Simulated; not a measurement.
For CsCl-type CoAl, LDA (plane waves, PAW) gives:

* **equilibrium lattice constant a**: 2.794 Å
* **bulk modulus B0**: 208 GPa

Task: What does Hartree–Fock (PAW) give for the same quantities?

Result: 
- lattice constant a: 2.845 Å (increases by 1.8 %)
- bulk modulus: 175 GPa (shrinks by 16 %)

For comparison: lattice constant a 2.861 Å (measured, room temperature, no zero-point or thermal correction; as tabulated in Yamada et al. (2019), arXiv:1910.09660); bulk modulus 162 GPa (measured, room temperature, no zero-point or thermal correction; as tabulated in Yamada et al. (2019), arXiv:1910.09660).

Changes are worked out from the printed values.

Unless a cell is named, each level is at its own relaxed cell (LDA 10.90, Hartree–Fock 11.51 Å³/atom).

The crystal itself was run without spin with LDA, Hartree–Fock; a magnetic state was not tried in these runs. The Hartree–Fock values belong to an insulating state with a gap of about 3.1 eV (on a 10×10×10 k-mesh), whereas LDA gives a metal, as CoAl really is.

The program's density-functional and Hartree–Fock values are scalar-relativistic unless marked +SOC, with PAW data made under PBE.
